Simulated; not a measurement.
The parent structure is MgTe in the wurtzite structure (space group P6_3mc, No. 186; a = 4.609 Å, c = 7.500 Å). Axes: x lies along a and z along c of the hexagonal cell.

Structures relaxed with PBE (PAW; 420 eV plane waves; without spin-orbit coupling).

Base:

Simulated powder pattern, Cu Kα1, λ = 1.54056 Å (kinematic, ideal powder, no thermal factors, no anomalous dispersion; the 10 strongest lines at most, above 2 %, up to 2θ = 90°):

```tsv
2θ (°)	I/Imax (%)	hkl
22.25	45	(100)
23.71	37	(002)
25.25	100	(101)
32.74	24	(102)
39.05	41	(110)
42.64	44	(103)
46.20	36	(112)
47.08	18	(201)
59.19	16	(203)
73.22	17	(213)
```

Modification: uniaxial strain ε_zz = −2.40 %, all other strain components held at zero; the atoms relax in the strained cell.

After the change:

Simulated powder pattern, Cu Kα1, λ = 1.54056 Å (kinematic, ideal powder, no thermal factors, no anomalous dispersion; the 10 strongest lines at most, above 2 %, up to 2θ = 90°):

| 2θ (°) | d (Å) | I/Imax (%) | hkl |
|---|---|---|---|
| 22.25 | 3.991 | 47 | (100) |
| 24.30 | 3.660 | 37 | (002) |
| 25.40 | 3.504 | 100 | (101) |
| 33.18 | 2.698 | 24 | (102) |
| 39.05 | 2.304 | 42 | (110) |
| 43.43 | 2.082 | 41 | (103) |
| 46.53 | 1.950 | 37 | (112) |
| 47.16 | 1.925 | 18 | (201) |
| 59.82 | 1.545 | 16 | (203) |
| 73.78 | 1.283 | 17 | (213) |

The indices refer to the base's conventional cell; one index is shown for lines that coincide.

Stability against distortions was not tested.
